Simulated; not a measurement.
Start of a relaxation of Hf-slab on WSe2 (a run towards one local minimum of the spacing) (WSe2 trigonal-prismatic (1H); facing atoms over hollows or bridges; layers strained to one cell):

```xyz
7
Lattice="3.2855 0.0000 0.0000 -1.6427 2.8453 0.0000 0.0000 0.0000 31.7600" Properties=species:S:1:pos:R:3 pbc="T T T"
Se     1.6427     0.9484     9.0000
W      0.0000     1.8969    10.6800
Se     1.6427     0.9484    12.3600
Hf     0.0000     1.8969    15.2600
Hf     1.6427     0.9484    17.7600
Hf     0.0000     1.8969    20.2600
Hf     1.6427     0.9484    22.7600
```

The numbers are results of PBE (plane waves to 420 eV, PAW), not measurements. Spin–orbit coupling is left out. Its k-point mesh 15×15×1, Fermi–Dirac width 0.05 eV. A dipole correction is on.

Without a dispersion term the force test is met over a range of spacings. Held fixed: the whole cell; x and y of atoms 6, 7 are held; free forces relaxed under 0.012 eV/Å.

Q: What does it relax into, and how much energy is released?

A: The energy falls by 0.464 eV, and the end has space group P3m1, which the start had and the run cannot lower; the largest move of an atom within the cell is 0.521 Å (Se3).

```xyz
7
Lattice="3.2855 0.0000 0.0000 -1.6427 2.8453 0.0000 0.0000 0.0000 31.7600" Properties=species:S:1:pos:R:3 pbc="T T T"
Se     1.6427     0.9484     9.4054
W      0.0000     1.8969    11.0956
Se     1.6427     0.9484    12.8815
Hf     0.0000     1.8969    14.9823
Hf     1.6427     0.9484    17.3895
Hf     0.0000     1.8969    20.0016
Hf     1.6427     0.9484    22.3242
```
